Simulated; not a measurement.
**SnO: strain along the normal**

SnO (litharge, P4/nmm, 16.180 Å³/atom at rest, c along z) under an equal strain ε in the (001) plane with the normal axis free, as in a coherent film. PBEsol-D3(BJ) in a plane-wave DFT program (PAW, default set), 420 eV, 15×15×13 Γ-centred mesh, Fermi-Dirac smearing 0.10 eV; ions are relaxed within the symmetry of each cell.

Here s stands for strain and y for normal strain.

```csv
strain (%),normal strain (%)
-1.20,0.72
-0.60,0.36
0.00,0.00
0.60,-0.39
1.20,-0.80
3.00,?
```

The 5 complete rows are fitted with a straight line, y against s. Means: s 0, y -0.022. About the means, the sum of products is -2.2740 and the sum of squares of s is 3.6000; the slope is their ratio. Least squares gives y = -0.022 - 0.6317·s. Residuals (row less fit): -0.016, 0.003, 0.022, 0.011, -0.020; standard error 0.021 (degrees of freedom: 3). The slope, -0.63 ± 0.01, is the elastic response of the normal axis, −2C13/C33.

**Question.** Predict the withheld y at s = 3.00 from the fit, and compare with the calculation.

**Answer.** y = -0.022 - 0.6317 × 3.0 = -1.917%. The calculation gives -2.17%, 0.253% below the prediction (8.8 % of the range of y, this row included). The row lies outside the fitted rows, so this is an extrapolation. From the scatter of the fitted rows alone, a prediction at this place has a standard error of 0.040%, so the miss is 6.3 times that.

One order more, fitted to all 11 runs of the series, follows each within 0.02, so the miss is the next term of a smooth law. This level leaves no gap over 0.05 eV at strain -1.20, -0.60, 0.00, 0.60, 1.20, 3.00, where the mesh may be coarse. Rows are the converged runs of the series near zero and its far end; series whose fitted rows scatter by over a few per cent of the range, as at a crossing or softening among them, aren't shown in this form. Most that stay on the fit to the last digits aren't either.
